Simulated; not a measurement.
A computed series for Cu3N: carrier doping

The reference is Cu3N (space group Pm-3m, No. 221; a = 3.787 Å).

Carriers are added at fixed cell with a uniform background; the Fermi–Dirac width is that of 300 K.

Computed with Kohn–Sham DFT with the r2SCAN functional, run with PAW and 500 eV plane waves, spin-orbit coupling left out.

Notes on the quantities. Fermi level from band edge: Fermi level relative to the doped band's edge (positive inside the band; to 0.05 eV).

```
change                    Fermi level from band edge  gap between the host's bands
------------------------  --------------------------  ----------------------------
undoped                                            –                       0.23 eV
electrons 1.5×10^21 cm⁻³                    +0.50 eV                       0.22 eV
electrons 2.0×10^21 cm⁻³                    +0.65 eV                       0.21 eV
electrons 7.0×10^21 cm⁻³                    +1.25 eV                       0.13 eV
electrons 1.0×10^22 cm⁻³                    +1.55 eV                       0.06 eV
holes 1.5×10^21 cm⁻³                        +0.20 eV                       0.29 eV
holes 2.0×10^21 cm⁻³                        +0.25 eV                       0.31 eV
holes 7.0×10^21 cm⁻³                        +0.50 eV                       0.51 eV
holes 1.0×10^22 cm⁻³                        +0.65 eV                       0.63 eV
```

Charged cell with a jellium background: band edges are those of the host's band count, energies are not comparable with the neutral cell, and many-body gap narrowing is missing. No phonon test of stability was made. The final runs are not spin-polarised. The zero or small gap of Cu3N can change with the level of theory.
